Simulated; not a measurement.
## HfO2, pressure series

Base system: HfO$_{2}$ (space group Pca2_1, No. 29).

```cif
data_Hf4O8
_chemical_formula_sum 'Hf4 O8'
_space_group_name_H-M_alt 'P 1'
_space_group_IT_number 1
_cell_length_a 5.29439
_cell_length_b 5.06979
_cell_length_c 5.10183
_cell_angle_alpha 90.000
_cell_angle_beta 90.000
_cell_angle_gamma 90.000
loop_
_space_group_symop_operation_xyz
  'x, y, z'
loop_
_atom_site_label
_atom_site_type_symbol
_atom_site_fract_x
_atom_site_fract_y
_atom_site_fract_z
_atom_site_occupancy
Hf1 Hf 0.03259 0.26630 0.24967 1
Hf2 Hf 0.96741 0.73370 0.74967 1
Hf3 Hf 0.53259 0.73370 0.24967 1
Hf4 Hf 0.46741 0.26630 0.74967 1
O1 O 0.36542 0.06761 0.10651 1
O2 O 0.63458 0.93239 0.60651 1
O3 O 0.86542 0.93239 0.10651 1
O4 O 0.13458 0.06761 0.60651 1
O5 O 0.22922 0.53720 0.99983 1
O6 O 0.77078 0.46280 0.49983 1
O7 O 0.72922 0.46280 0.99983 1
O8 O 0.27078 0.53720 0.49983 1
```

Cell and atoms are relaxed at each pressure.

Level of theory: PBE (PAW; 420 eV plane waves; no spin-orbit coupling), earlier PAW set.

Notes on the quantities. enthalpy: H = E + PV relative to the base's energy.

| change | enthalpy | band gap | shortest interatomic distance |
|---|---|---|---|
| base | – | 4.39 eV | 2.045 Å |
| pressure −2 GPa | -0.14 eV/atom | 4.38 eV | … |
| pressure −1 GPa | -0.07 eV/atom | 4.39 eV | 2.047 Å |
| pressure 0.3 GPa | +0.02 eV/atom | 4.39 eV | 2.044 Å |
| pressure 1.5 GPa | +0.11 eV/atom | 4.40 eV | 2.042 Å |
| pressure 3 GPa | +0.21 eV/atom | 4.42 eV | 2.039 Å |
| pressure 5 GPa | +0.35 eV/atom | 4.44 eV | 2.035 Å |

Task: Complete the table.

Result: 
- pressure −2 GPa, shortest interatomic distance: 2.049 Å

With Hf present, leaving out spin-orbit coupling can change the band edges. Load acts through the strain it causes; cell and atoms are relaxed under it. Whether these cells are dynamically stable was not tested. Competing high-pressure phases were not computed. This is not the structure that HfO2 has at room temperature and ambient pressure.
